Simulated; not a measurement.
# Cs3Sb (Fm-3m, No. 225; cell taken from a computed entry)

Method: LDA (PAW).

Run with plane-wave cutoff 520 eV, 8×8×8 k mesh, Fermi–Dirac smearing 0.01 eV, scalar-relativistic PAW data made under PBE.

Cell (relaxed with PBEsol):

```yaml
crystal:
  lattice:
    - [0.00000, 4.51513, 4.51513]
    - [4.51513, 0.00000, 4.51513]
    - [4.51513, 4.51513, 0.00000]
  atoms:
    - { symbol: Cs, position: [0.75000, 0.75000, 0.75000] }
    - { symbol: Cs, position: [0.25000, 0.25000, 0.25000] }
    - { symbol: Cs, position: [0.50000, 0.50000, 0.50000] }
    - { symbol: Sb, position: [0.00000, 0.00000, 0.00000] }
```

```
Item                                          Result
-------------------------------------------  -------
band gap                                     0.72 eV
smallest direct gap on the k points sampled  1.04 eV
Γ–Γ gap                                      1.17 eV
```

Note: cell and atoms aren't relaxed at this level (pressure -0.9 GPa); this cell isn't known to be the ambient phase, and symmetry holds it in the calculation.

Spin–orbit coupling is not included; with these elements it can move the gap by several tenths of an eV or more.

Computed values are for the static lattice.
